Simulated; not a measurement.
## Amorphous silicon nitride (Si48N64)

Preparation: random packing, a CHGNet melt and quench, and a DFT relaxation. N atoms were pushed apart under 1.9 Å during the dynamics, to hinder bonds among them. The hot cell started wider than the set density and was brought back towards it in steps. It is the lowest in DFT energy of 2 quenches. It is a model cell: composition and starting density were chosen by hand, and all elements were melted together. No dispersion term was used.

Methods: PBE, scalar-relativistic without spin-orbit coupling; r2SCAN, scalar-relativistic without spin-orbit coupling. Geometry, pressure, stress and energy are those of the PBE run. Its sampling: a 2×2×2 Γ-centred mesh; Fermi-Dirac width 0.02 eV; no spin polarisation. Other functionals are single points at the zone centre (r2SCAN at 500 eV), free to take moments where seeds were set. At PBE the levels at both edges of the gap are localised (band-tail or defect states), and the nearest spread-out levels lie 2.7 eV apart at the zone centre.

```yaml
number_of_atoms_in_the_cell: 112
Density (volume relaxed, without dispersion): 2.74 g/cm^3
volume_per_atom: 12.13 Å³
Pressure on a 2×2×2 Γ-centred mesh: 0.3 kbar
Largest force and stress component on that mesh (the relaxation ran on the zone centre alone): 0.08 eV/Å and 1.0 GPa
Energy relative to beta Si3N4 (lowest mix at this level among the phases computed, not always the ambient ones): 392 meV/atom
Gap between localised states on a 2×2×2 Γ-centred mesh (PBE): 1.26 eV
Gap between localised states at the zone centre (PBE): 1.26 eV
Gap between localised states at the zone centre (r2SCAN): 1.60 eV
```

Cut-offs for bonds: Si-Si 2.60 Å, Si-N 2.24 Å, N-N 1.70 Å. Two cations that share two anions don't count as bonded, nor two that share one unless they lie closer than Si-Si 2.38 Å.

| Item | Value |
|---|---|
| Mean coordination of Si by anions | 3.98 (3 with 3, 43 with 4, 2 with 5) |
| Mean coordination of N | 2.98 (3 with 2, 59 with 3, 2 with 4) |
| Mean Si-N bond | 1.766 Å (spread 0.076 Å, 191 counted) |
| Bond angle at Si | mean 109.2°, spread 14.0° |

Its density started from a set value of 2.73 g/cm³. Cooling (nominally 600 K/ps over its main leg) ran many orders faster than in experiment, which tends to leave more defects and strain. One small periodic cell is one sample of the glass; other quenches scatter about these values. The volume was free in the relaxation, at fixed shape. Stress components on the final sampling reach 1.0 GPa.
